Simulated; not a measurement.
## Response to strain in InAs

Take InAs in the zinc blende structure (space group F-43m, No. 216; a = 6.186 Å) as the base. Axes: x, y, z lie along the cube axes.

Strains are applied to the cell and any free atomic positions relax; under biaxial strain the out-of-plane vector relaxes too; under stress the whole cell relaxes.

The values are results of PBE, no spin-orbit coupling, not measurements.

Notes on the quantities. pressure: mean of the normal stresses, compression positive; energy relative to the base: free energy F.

| change | pressure | energy relative to the base | shortest interatomic distance |
|---|---|---|---|
| base | 0.0 GPa | 0 meV/atom | 2.679 Å |
| biaxial strain −0.73 %, plane normal [001], relaxed out of plane | 0.3 GPa | +0.7 meV/atom | 2.673 Å |
| isotropic strain +1.45 % | -1.9 GPa | +8.0 meV/atom | 2.718 Å |
| isotropic strain +2.20 % | -2.7 GPa | +18 meV/atom | 2.738 Å |
| isotropic strain +3.93 % | -4.2 GPa | +54 meV/atom | 2.784 Å |
| isotropic strain +5.24 % | -5.1 GPa | +91 meV/atom | 2.819 Å |
| uniaxial strain ε_yy = +1.54 % | -0.7 GPa | +1.5 meV/atom | 2.693 Å |
| uniaxial stress, 5 GPa compression along x | – | +0.293 eV/atom | 2.865 Å |
| tensor shear ε_yz = −3.82 % | 0.1 GPa | +18 meV/atom | 2.655 Å |

The mesh was chosen for an insulator and is coarse for the gapless case. Stability under load was not tested beyond the relaxation. All final runs are without spin polarisation. Under uniaxial stress, 5 GPa compression along x the cell changed shape so far that it is another structure.
